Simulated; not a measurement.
Phonon-limited resistivity of Ti₂N (P4_2/mnm) against temperature in μΩ·cm, PBEsol, DFPT electron-phonon coupling, linearised Boltzmann equation run with an electronic-structure code, harmonic crystal at a fixed cell. x, y and z are the axes of this cell:
```yaml
crystal:
  lattice:
    - [4.90327, 0.00000, 0.00000]
    - [0.00000, 4.90327, 0.00000]
    - [0.00000, 0.00000, 3.00180]
  atoms:
    - { symbol: Ti, position: [0.79704, 0.20296, 0.50000] }
    - { symbol: Ti, position: [0.20296, 0.79704, 0.50000] }
    - { symbol: Ti, position: [0.29704, 0.29704, 0.00000] }
    - { symbol: Ti, position: [0.70296, 0.70296, 0.00000] }
    - { symbol: N, position: [0.50000, 0.50000, 0.50000] }
    - { symbol: N, position: [0.00000, 0.00000, 0.00000] }
```

```csv
T,"ρ (x, y)",ρ (z)
50 K,0.26,0.077
77 K,1.54,0.50
100 K,3.6,___
150 K,9.9,3.6
200 K,___,6.3
250 K,25,___
273 K,28,10.5
300 K,32,12.1
```

Q: Complete the blanks.

A: 
- 100 K, ρ (z): 1.23
- 200 K, ρ (x, y): 17.2
- 250 K, ρ (z): 9.2

A metal at this level (no band gap). Only scattering by harmonic phonons is included (no impurities, grain boundaries, electron-electron scattering or thermal expansion). Spin-orbit coupling is left out. Halving the electron mesh (20x20x28) moves the resistivity by up to 11 %. Smearing 0.20 eV; phonons on a 3x3x5 q mesh, which this run doesn't test and which matters most at low temperature.

Formula and space group known from diffraction (Crystallography Open Database), not checked to be the room-temperature form: Ti2N (P4_2/mnm).
